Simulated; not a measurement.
A calculation on TeO₂ (Pbca, No. 61) returned equilibrium volume per atom 16.76 Å³/atom, bulk modulus 16.1 GPa, cohesive energy 3.87 eV/atom, band gap 2.31 eV.

For reference: equilibrium volume per atom 15.36 Å³/atom (measured, temperature not stated, not corrected to a static lattice, from a published cell, pressure not stated; literature value).

**Question.** Which level of theory produced these numbers?
A) PBE
B) PBEsol
C) LDA
D) r²SCAN

**Answer.** A, PBE

The others give: LDA 14.30 Å³/atom, 49.8 GPa, 4.92 eV/atom, 2.01 eV; r²SCAN 15.93 Å³/atom, 25.1 GPa, 3.71 eV/atom, 2.70 eV; PBEsol 15.17 Å³/atom, 32.2 GPa, 4.26 eV/atom, 2.07 eV.

Unless a cell is named, each level is at its own relaxed cell (LDA 14.31, PBE 16.75, PBEsol 15.17, r²SCAN 15.93 Å³/atom).

Spin–orbit coupling is included only where a level's name says +SOC; with heavier elements it mostly lowers gaps and can invert bands. Density-functional gaps are differences of (generalised) Kohn–Sham levels.

The program's density-functional and Hartree–Fock values are scalar-relativistic unless marked +SOC, with PAW data made under PBE.
